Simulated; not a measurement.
Input:

```
CELL_PARAMETERS angstrom
      3.86104     0.00000     0.00000
     -1.93052     3.34376     0.00000
      0.00000     0.00000     6.33978
ATOMIC_POSITIONS crystal
  Al 0.66667 0.33333 0.99999
  Al 0.33333 0.66667 0.49999
  P  0.66667 0.33333 0.62521
  P  0.33333 0.66667 0.12521
```

No spin polarisation.

Calculations: Kohn–Sham DFT with the PBEsol functional, run with PAW and 420 eV plane waves, no spin-orbit coupling. k-mesh 10×10×5 (Γ-centred); smearing 0.05 eV (Fermi–Dirac).

**Question.** What space group does the calculation give?

**Answer.** P6_3mc (No. 186).

**Question.** What is the computed valence-band top at Γ (three highest levels, from the VBM)?

**Answer.** 0.00, 0.00, -0.12 eV.

The levels and masses belong to the bands next to the band gap. Whether these cells are dynamically stable was not tested. The cell was made from AlAs by this change: As → P; the result is a model cell, its experimental status unchecked. This is not the structure that AlP has at room temperature and ambient pressure.
